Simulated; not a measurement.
GaAs (F-43m), the program with r2SCAN with spin-orbit coupling, rigid bands. Band gap 0.89 eV, N_c = 3.31e17 cm⁻³ and N_v = 1.19e19 cm⁻³ at 300 K, conductivity masses of 0.0592 mₑ (electrons) and 0.399 mₑ (holes). Take k_BT = 0.02585 eV.

Find the intrinsic carrier density and the intrinsic Fermi level.

n_i = √(N_c N_v) exp(−E_g/2k_BT) = 1.98e18 × exp(−17.21) = 6.6e10 cm⁻³. The level lies (k_BT/2) ln(N_v/N_c) = 46 meV from mid-gap (positive towards the conduction band). Each 0.1 eV added to the gap lowers n_i by a factor of 6.9.

A film of it is 5 nm thick. Estimate the confinement energies in an infinite well.

ħ²π²/(2m t²) = 0.376 eV·nm²/(m/mₑ × t²) gives 254 meV for electrons and 37.7 meV for holes, so the gap would widen to about 1.18 eV. Finite barriers and nonparabolic bands lower this, and with several valleys or bands the heaviest mass along the normal sets the lowest level, not this average.

What thermal injection velocity √(2k_BT/πm) limits a ballistic channel?

2.21e7 cm/s for electrons and 8.52e6 cm/s for holes, a ratio of √(m_h/m_e) = 2.60, for dilute carriers.

Rigid bands with the computed gap; masses take one relaxation time for all states. Geometry: cell and atoms relaxed with PBEsol.
